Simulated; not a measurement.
# A computed series for I4mm Co5Ge7: pressure series

Take Co₅Ge₇ (space group I4mm, No. 107; a = 7.6394 Å, c = 5.8041 Å; non-magnetic; a known phase of the Co–Ge system) as the base.

Cell and atoms are relaxed at each pressure.

Method: PBE, PAW, 420 eV (scalar-relativistic without spin-orbit coupling).

```json
[
 {"pressure (GPa)": "-2", "volume per atom (Å³/atom)": "14.322"},
 {"pressure (GPa)": "-1", "volume per atom (Å³/atom)": "14.215"},
 {"pressure (GPa)": "0", "volume per atom (Å³/atom)": "14.114"},
 {"pressure (GPa)": "0.3", "volume per atom (Å³/atom)": "14.084"},
 {"pressure (GPa)": "0.7", "volume per atom (Å³/atom)": "14.045"},
 {"pressure (GPa)": "1.5", "volume per atom (Å³/atom)": "13.968"},
 {"pressure (GPa)": "3", "volume per atom (Å³/atom)": "13.830"},
 {"pressure (GPa)": "5", "volume per atom (Å³/atom)": "?"},
 {"pressure (GPa)": "7.5", "volume per atom (Å³/atom)": "13.460"}
]
```

Q: Fit the third-order Birch–Murnaghan form P(V) = (3B₀/2)[(V₀/V)^(7/3) − (V₀/V)^(5/3)]·[1 + (3/4)(B₀′ − 4)((V₀/V)^(2/3) − 1)] (squares taken in P) to the rows shown and predict the withheld row.

A: Least squares on the printed values gives V₀ = 14.114 Å³/atom, B₀ = 141 GPa, B₀′ = 4.8; this predicts 13.659 Å³/atom, and the run gives 13.658 Å³/atom, in agreement.

Load acts through the strain it causes; cell and atoms are relaxed under it. Whether these cells are dynamically stable was not tested. Competing high-pressure phases were not computed. Starting moments died away, wholly or in part, for the base; another magnetic solution may exist. The final runs are not spin-polarised. An odd electron count without spin: Co5Ge7.
